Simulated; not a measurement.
Results of PBE (PAW) for Cs2O (R-3m, No. 166).

Numerical settings: plane-wave cutoff 500 eV, scalar-relativistic PAW data made under PBE.

Computed at the level's own relaxed cell.

Q: Give the computed volume per atom, lattice constant a and lattice parameter c.

A: 
* **volume per atom**: 39.65 Å³/atom
* **lattice constant a**: 4.250 Å
* **lattice parameter c**: 22.807 Å

Note: the volume lies 20 % above that of the published cell; the cell has widely spaced layers and the level no dispersion term, so their spacing and the moduli can rest on weak binding.

Spin–orbit coupling is not included.

The computed numbers hold no vibrational or temperature effects.
